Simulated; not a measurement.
The reference is a cubic polymorph of Si3N4 with all Si fourfold coordinated, not the common α or β phase nor the spinel γ phase (space group I-43d, No. 220; a = 6.455 Å).

Method: PBEsol (PAW; 420 eV plane waves; without spin-orbit coupling).

For the base:

```
Property              Result
-------------------  -------
Band gap             3.97 eV
Lattice parameter a  6.455 Å
Smallest direct gap  4.14 eV
```

It is then changed as follows: hydrostatic tension (pressure −2 GPa).

Problem. What happens to the band gap, lattice parameter a and smallest direct gap?

Solution. The band gap falls by 0.02 eV, from 3.97 eV to 3.95 eV; the lattice parameter a goes up by 0.017 Å to 6.472 Å; the smallest direct gap falls by 0.03 eV to 4.11 eV.

Load acts through the strain it causes; cell and atoms are relaxed under it. No phonon test of stability was made. The band edges are the extremes over sampled k-points, and the lowest conduction level found moves from halfway to a quarter of the way along Γ–H, so the small change in band gap is uncertain by about its own size.
